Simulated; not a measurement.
Start of a relaxation of rutile IrO2 (1 0 0) on rock-salt PbTe (1 1 0) (film strained to the substrate, started from cuts of the bulks and a machine-learned relaxation; slabs Pb6Te6 and Ir8O12, which can lie off the formulas), prepared with a machine-learned potential:

```yaml
crystal:
  lattice:
    - [4.64655, 0.00000, 0.02125]
    - [4.64655, 6.57122, -0.05741]
    - [2.04087, 0.79864, 22.01549]
  atoms:
    - { symbol: Pb, position: [0.82593, 0.96446, 0.14373] }
    - { symbol: Pb, position: [0.82631, 0.42963, 0.02282] }
    - { symbol: Pb, position: [0.70296, 0.95566, 0.35497] }
    - { symbol: Pb, position: [0.75795, 0.45986, 0.24093] }
    - { symbol: Pb, position: [0.72379, 0.95082, 0.57053] }
    - { symbol: Pb, position: [0.66578, 0.45252, 0.45096] }
    - { symbol: Te, position: [0.46238, 0.92938, 0.02973] }
    - { symbol: Te, position: [0.33515, 0.45174, 0.13762] }
    - { symbol: Te, position: [0.27547, 0.95608, 0.24359] }
    - { symbol: Te, position: [0.21081, 0.45494, 0.34758] }
    - { symbol: Te, position: [0.17639, 0.95302, 0.45847] }
    - { symbol: Te, position: [0.12343, 0.45428, 0.55721] }
    - { symbol: Ir, position: [0.02425, 0.70216, 0.75659] }
    - { symbol: Ir, position: [0.52010, 0.20637, 0.75667] }
    - { symbol: Ir, position: [0.32355, 0.96119, 0.67126] }
    - { symbol: Ir, position: [0.80069, 0.46153, 0.65607] }
    - { symbol: O, position: [0.93715, 0.95809, 0.71373] }
    - { symbol: O, position: [0.44747, 0.45791, 0.71418] }
    - { symbol: O, position: [0.72224, 0.69723, 0.69719] }
    - { symbol: O, position: [0.19854, 0.22032, 0.69767] }
    - { symbol: Ir, position: [0.95088, 0.68612, 0.95032] }
    - { symbol: Ir, position: [0.45287, 0.18407, 0.95056] }
    - { symbol: Ir, position: [0.23938, 0.94408, 0.85401] }
    - { symbol: Ir, position: [0.73579, 0.44399, 0.85399] }
    - { symbol: O, position: [0.34094, 0.69838, 0.81228] }
    - { symbol: O, position: [0.84283, 0.19699, 0.81226] }
    - { symbol: O, position: [0.59585, 0.95079, 0.79756] }
    - { symbol: O, position: [0.09739, 0.45072, 0.79886] }
    - { symbol: O, position: [0.89535, 0.93814, 0.91303] }
    - { symbol: O, position: [0.37464, 0.43823, 0.90867] }
    - { symbol: O, position: [0.63240, 0.68980, 0.89613] }
    - { symbol: O, position: [0.13124, 0.19059, 0.89641] }
```

These are PBE (plane waves to 420 eV, PAW) values and carry that method's errors. No spin–orbit coupling; the runs are not spin-polarised. Its k-point mesh 8×5×1, Fermi–Dirac width 0.05 eV.

Held fixed: cell quantities a, b, gamma; free forces relaxed under 0.04 eV/Å.

Task: What does it relax into, and how much energy is released?

Result: The energy falls by 3.036 eV, and the end has space group P1.

```yaml
crystal:
  lattice:
    - [4.64655, 0.00002, 0.02216]
    - [4.64689, 6.56996, -0.12914]
    - [2.04585, 0.55354, 21.87423]
  atoms:
    - { symbol: Pb, position: [0.94727, 0.94922, 0.14548] }
    - { symbol: Pb, position: [0.59694, 0.44903, 0.00524] }
    - { symbol: Pb, position: [0.87741, 0.94929, 0.35972] }
    - { symbol: Pb, position: [0.92911, 0.44898, 0.24523] }
    - { symbol: Pb, position: [0.82202, 0.94889, 0.57616] }
    - { symbol: Pb, position: [0.83156, 0.44947, 0.45833] }
    - { symbol: Te, position: [0.49376, 0.94864, 0.03864] }
    - { symbol: Te, position: [0.48379, 0.44921, 0.14741] }
    - { symbol: Te, position: [0.40812, 0.94903, 0.25200] }
    - { symbol: Te, position: [0.38123, 0.44931, 0.35925] }
    - { symbol: Te, position: [0.32221, 0.94911, 0.46407] }
    - { symbol: Te, position: [0.27977, 0.44974, 0.57397] }
    - { symbol: Ir, position: [0.95927, 0.69939, 0.75230] }
    - { symbol: Ir, position: [0.45696, 0.20124, 0.75219] }
    - { symbol: Ir, position: [0.28914, 0.94914, 0.66188] }
    - { symbol: Ir, position: [0.74401, 0.45150, 0.64567] }
    - { symbol: O, position: [0.88204, 0.95083, 0.70652] }
    - { symbol: O, position: [0.41272, 0.45071, 0.71360] }
    - { symbol: O, position: [0.69755, 0.69107, 0.68850] }
    - { symbol: O, position: [0.17663, 0.20893, 0.68865] }
    - { symbol: Ir, position: [0.90683, 0.67079, 0.95617] }
    - { symbol: Ir, position: [0.34965, 0.22762, 0.95614] }
    - { symbol: Ir, position: [0.15510, 0.94983, 0.85426] }
    - { symbol: Ir, position: [0.66520, 0.44981, 0.84890] }
    - { symbol: O, position: [0.24838, 0.70566, 0.81071] }
    - { symbol: O, position: [0.75905, 0.19453, 0.81066] }
    - { symbol: O, position: [0.50267, 0.95010, 0.79218] }
    - { symbol: O, position: [0.01656, 0.45005, 0.79246] }
    - { symbol: O, position: [0.83384, 0.94932, 0.92032] }
    - { symbol: O, position: [0.30493, 0.44959, 0.90067] }
    - { symbol: O, position: [0.56205, 0.69560, 0.89418] }
    - { symbol: O, position: [0.05411, 0.20342, 0.89414] }
```
